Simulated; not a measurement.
## Worked example: self-consistent single point of KF (I4mm, 2 atoms in the cell) in the unnamed code

Computed with PBE (plane waves, PAW; the unnamed code).

Input as run:

Unnamed-code input:
```yaml
# KF
crystal:
  lattice:
    - [0.00000000, 2.68837500, 2.68837500]
    - [2.68837500, 0.00000000, 2.68837500]
    - [2.68837500, 2.68837500, 0.00000000]
  atoms:
    - { symbol: K, position_ang: [0.00000000, 0.00000000, 0.04999840] }
    - { symbol: F, position_ang: [2.68837500, 2.68837500, 2.68837500] }
basis:
  ecutwfc: 420.0
kpoints:
  mp_grid:
    grid: [8, 8, 8]
hamiltonian:
  xc: pbe
  pseudopotentials:
    kind: paw
scf:
  occupations:
    method: fermi_dirac
    width: 0.05
output:
  forces: true
  eigenvalues: true
  stress: true
```

Output (repeated stretches shortened):

```
WARN dft: RAYON_NUM_THREADS=1 ignored (pool sized by the plan → 1); use --threads N
Pseudopotentials: kind: paw
Pseudopotential: K, paw, valence charge 9
Pseudopotential: F, paw, valence charge 7
Crystal: 2 atoms, lattice volume = 38.860 Å³
Basis set: ecut = 420 eV, 749 PW (Γ), exchange–correlation on 54×54×54 points (8 copies of the dense FFT grid, shifted against one another)
Bands: 12, of which v1, the nominal top of the filled ones, is band 8 counted from 1 (7 counted from 0)
Symmetry: 8 space group operations
Space group: I4mm (ITA 107), of the structure as read, at distance tolerance 3.4e-5 Å
k-points: 59 of 512 (time reversal used)
Initial density: superposition of atomic densities (neutral atoms: chi_scale 0, normalization atom), corrected by the library's trained network
Initial wavefunctions: pseudopotential atomic-orbital guess
Eigensolver: davidson
Functional: x = pbe(κ = 0.804, μ = 0.2195149727645171), c = pbe(β = 0.06672455060314922)
SCF iter   1: F=—  HF=-2348.798966 eV  |F-HF|=—  |Δ(HF+E_count)|=         —  Δρ=7.18e-4  dr2=1.05e-4  ethr=1.77e-3  ⟨swp⟩=5.8  Hψ=4538  notcnv=0
all-band conjugate gradients solve this SCF's bands
preconditioner: auto → none
SCF iter   2: F=—  HF=-2348.798947 eV  |F-HF|=—  |Δ(HF+E_count)|=   1.85e-5  Δρ=1.14e-3  dr2=3.81e-4  ethr=6.55e-7  ⟨swp⟩=2.1  Hψ=1668  notcnv=0
SCF iter   3: F=—  HF=-2348.798878 eV  |F-HF|=—  |Δ(HF+E_count)|=   6.94e-5  Δρ=4.56e-4  dr2=6.92e-5  ethr=6.55e-7  ⟨swp⟩=2.0  Hψ=1105  notcnv=0
SCF iter   4: F=—  HF=-2348.798884 eV  |F-HF|=—  |Δ(HF+E_count)|=   6.28e-6  Δρ=1.92e-4  dr2=9.80e-6  ethr=4.33e-7  ⟨swp⟩=2.0  Hψ=1121  notcnv=0
SCF iter   5: F=—  HF=-2348.798887 eV  |F-HF|=—  |Δ(HF+E_count)|=   3.05e-6  Δρ=1.67e-4  dr2=8.30e-6  ethr=6.12e-8  ⟨swp⟩=1.0  Hψ=708  notcnv=0
SCF iter   6: F=—  HF=-2348.798886 eV  |F-HF|=—  |Δ(HF+E_count)|=   1.59e-6  Δρ=8.36e-5  dr2=2.14e-6  ethr=5.18e-8  ⟨swp⟩=1.0  Hψ=708  notcnv=0
SCF iter   7: F=—  HF=-2348.798885 eV  |F-HF|=—  |Δ(HF+E_count)|=   5.17e-7  Δρ=1.82e-5  dr2=1.04e-7  ethr=1.34e-8  ⟨swp⟩=2.0  Hψ=868  notcnv=0
SCF iter   8: F=-2348.798885 eV  HF=-2348.798885 eV  |F-HF|=6.75e-10  |Δ(HF+E_count)|=   2.67e-8  Δρ=1.66e-6  dr2=8.47e-10  ethr=6.25e-10  ⟨swp⟩=4.1  Hψ=2107  notcnv=0
SCF 1 converged in 8 iterations: F = -2348.798885 eV  dr2 = 8.47e-10
SCF converged after 8 iterations
Free energy (F): -2348.798885 eV
Harris-Foulkes:  -2348.798885 eV  (|F-HF|=6.75e-10)
Internal energy: -2348.798885 eV  (E = F + TS)
E sigma→0 (E₀):  -2348.798885 eV
Fermi energy:    4.484487 eV
--- Per-component energies (eV) ---
  E_band       = -127.569784
  E_kinetic    = 462.099582
  E_local      = -1120.856010  (includes V_loc(G=0)·N_el)
  E_nonlocal   = 85.924688
  E_hartree    = 404.462048
  E_xc         = -216.401367
  E_vxc        = -268.993749  (∫ρ·V_xc dr)
  E_paw        = -982.163755  (= ΣΔE_a)
  E_vpaw       = -94.669665  (= ΣTr[D̂ρ^β])
  E_aug_tail   = 0.002052  (compensation charges beyond the density's cutoff)
  E_ewald      = -981.866123
  E_smearing   = -0.000000  (= −TS)
  E_closure    = 0.000000  (closes the sum)
  Σ components = -2348.798885   (vs F -2348.798885, Δ=0.00e0)
--- Forces (eV/Å), atoms counted from 1 ---
  atom   1  K     -0.00000000     0.00000000    -0.07322427
  atom   2  F      0.00000000     0.00000000     0.07323628
  max |Σ_I F_I| component: 1.20e-5 eV/Å
--- Stress (GPa, compression-positive) ---
        0.745963       0.000000       0.000000
        0.000000       0.745963       0.000000
        0.000000       0.000000       0.864541
  P = ⅓ Tr σ = 0.7855 GPa (7.855 kbar)
  The stress holds the Pulay correction. Without it, at fixed plane waves, as pw.x and ABINIT print it: P = 0.4821 GPa
--- Band table (eV; the first three rows and the last of 59) ---
  k-point 0: bands = ["-24.8392", "-17.3100", "-8.1029", "-8.1028", "-8.1028", "1.3325", "1.3325", "1.3333", "7.4192", "11.9589", "11.9624", "11.9624"]
  k-point 1: bands = ["-24.8267", "-17.3213", "-8.1423", "-8.1081", "-8.1080", "1.1964", "1.2826", "1.2838", "7.8445", "11.7154", "12.1614", "12.1630"]
  k-point 2: bands = ["-24.7962", "-17.3490", "-8.2361", "-8.1210", "-8.1209", "0.9088", "1.1637", "1.1649", "8.9093", "11.3688", "12.6561", "12.6569"]
  k-point 58: bands = ["-24.7330", "-17.3246", "-8.6267", "-8.3017", "-8.3017", "1.1178", "1.2744", "1.2744", "9.5325", "11.5357", "12.9906", "14.7401"]
```

The run converged in 8 iterations.

The starting cell has typed, rounded lattice constants, without a prior relaxation at this level. Its lattice was rescaled by up to half a per cent. One atom was moved a little off its site on purpose. The unnamed code's pressure includes its estimate of the finite-basis (Pulay) stress.
